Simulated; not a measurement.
```yaml
crystal:
  lattice:
    - [0.00000, 5.80554, 5.80554]
    - [5.80554, 0.00000, 5.80554]
    - [5.80554, 5.80554, 0.00000]
  atoms:
    - { symbol: Ga, position: [0.00000, 0.00000, 0.00000] }
    - { symbol: Ga, position: [0.00000, 0.00000, 0.50000] }
    - { symbol: Ga, position: [0.00000, 0.50000, 0.00000] }
    - { symbol: Ga, position: [0.00000, 0.50000, 0.50000] }
    - { symbol: In, position: [0.50000, 0.00000, 0.00000] }
    - { symbol: Ga, position: [0.50000, 0.00000, 0.50000] }
    - { symbol: Ga, position: [0.50000, 0.50000, 0.00000] }
    - { symbol: Ga, position: [0.50000, 0.50000, 0.50000] }
    - { symbol: As, position: [0.11055, 0.12982, 0.12982] }
    - { symbol: As, position: [0.12500, 0.12501, 0.62500] }
    - { symbol: As, position: [0.12500, 0.62500, 0.12501] }
    - { symbol: As, position: [0.12500, 0.62500, 0.62500] }
    - { symbol: As, position: [0.62982, 0.12982, 0.12982] }
    - { symbol: As, position: [0.62982, 0.12982, 0.61055] }
    - { symbol: As, position: [0.62982, 0.61055, 0.12982] }
    - { symbol: As, position: [0.62501, 0.62500, 0.62500] }
```

The mixing enthalpy is taken against the end members in the zinc blende type, relaxed in the same cell and mesh.

All values below come from PBE (plane waves to 420 eV, PAW). Scalar-relativistic, without spin–orbit coupling; PBE gaps are too small against experiment. Its k-point mesh 4×4×4, Fermi–Dirac width 0.01 eV.

Task: Give the composition and order of this alloy cell, and its volume, bond lengths, mixing enthalpy and gap.

Result: A 16-atom cell of (Ga,In)As started in the zinc blende structure, site fractions Ga 0.875, In 0.125, short-range order -0.14 in the first shell of the mixed sites (0 is random, a negative value favours unlike neighbours), space group F-43m at the end, an ordered arrangement that its symmetry holds.
The volume per atom comes out as 24.46 Å³. The As–Ga bonds is 2.501 Å on average, from 2.483 to 2.514 (28) and the As–In bonds comes out as 2.611 Å on average, from 2.611 to 2.611 (4). The mixing enthalpy per site of the mixed sublattice comes out as 25 meV, the departure of the mean lattice parameter from Vegard's line comes out as under 0.15 %, inside the noise of the relaxations and the PBE gap over the mesh and listed points off it is closed or nearly so.
